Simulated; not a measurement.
The reference is WSe2 in the 2H-MoS2 type structure (space group P6_3/mmc, No. 194; a = 3.2999 Å, c = 13.1513 Å; layered, stacked along the Cartesian z axis).

Calculations: DFT with r2SCAN+rVV10, PAW potentials and a 500 eV plane-wave cutoff, no spin-orbit coupling.

Base values:

The valence-band top at Γ is 0.00, -1.06, -1.29 eV, the smallest direct gap is 1.61 eV and the hole mass is 0.96 mₑ along c, 0.77 mₑ across (at Γ).

Modification: every lattice vector is stretched by 1.22 %; the atoms relax in the strained cell.

Question: What does the calculation give for the valence-band top at Γ, smallest direct gap, mean deformation potential ΔEg/Δln V of the fundamental (indirect) gap and hole mass after the change?

Answer: The valence-band top at Γ (three highest levels, from the VBM) changes from 0.00, -1.06, -1.29 eV to 0.00, -0.93, -1.32 eV; the smallest direct gap shrinks by 0.13 eV to 1.48 eV; the mean gap deformation potential ΔEg/Δln V comes out as +1.2 eV for the fundamental gap, which is indirect and widens from 1.12 to 1.16 eV; the hole mass becomes 1.0 mₑ along c, 0.75 mₑ across (at Γ) (base: 0.96 mₑ along c, 0.77 mₑ across (at Γ)).

With W present, leaving out spin-orbit coupling can change the band edges. Effective masses come from finite differences of ±0.01 Å⁻¹. Stability against distortions was not tested.
